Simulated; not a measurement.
The (10-10) surface of quartz-type GeO2 (a metastable polymorph) in its 1x1 cell (cut with top plane O, bottom plane O), outermost plane spacing 0.44 Å in the ideal cut (in the relaxation 2 Ge–Ge, 4 Ge–O bonds formed; 2 Ge–O bonds broke)

Computed with PBE (plane waves to 420 eV, PAW).

Slab: 24 atoms, Ge8O16, 10.6 Å thick at the start; k 5x5x1, smearing 0.025 eV, dipole-corrected; all atoms relaxed; symmetry of the start imposed; no spin, no spin-orbit, no U.

```json
{
  "surface energy (mean of both faces)": "1.03 J/m²",
  "surface_energy_before_relaxation": "2.22 J/m²",
  "ionisation potential (bulk valence edge below the top vacuum level)": "8.23 eV",
  "electron affinity (the ionisation potential less the bulk band gap)": "5.01 eV",
  "energy_released_by_relaxation": "4.36 eV",
  "cost": "about 70 core-minutes (a rough figure)"
}
```
